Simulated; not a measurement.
Structures of equal composition on the (111)A surface of zinc-blende ZnSe (Zn plane on top): 2x2 Se adatom at H3; 2x2 Se adatom at T1; 2x2 Se adatom at T4. The slabs share one bottom face, and each structure is named by its start. These are constructed structures in small cells; real faces may alloy, dewet or reconstruct in larger ones, and not all known structures of the face are among them. Slabs of about 14 Å with all that they carry, Fermi-Dirac smearing of 0.025 eV. Bottom of the slabs: H caps. Relaxed from the named starts with such symmetry as they have, on meshes of like density; energies extrapolated to zero smearing; no spin-orbit coupling, no U. Spin-polarised runs, if any, are marked in brackets, and their order is one that fits the cell; the others ran without spin.

Host crystal: zinc-blende ZnSe, with a band gap (PBE, scalar-relativistic without spin-orbit coupling).

All values below come from PBE (plane waves to 420 eV, PAW).

### Question
Order them by energy per 1x1 cell (lowest first) at the level PBE.

### Answer
2x2 Se adatom at H3 (0.000 eV, gap 1.22 eV on the mesh), 2x2 Se adatom at T4 (0.040 eV (1 Se–Se bonds broke), gap 0.99 eV on the mesh), 2x2 Se adatom at T1 (0.358 eV, no gap over 0.04 eV on the mesh)
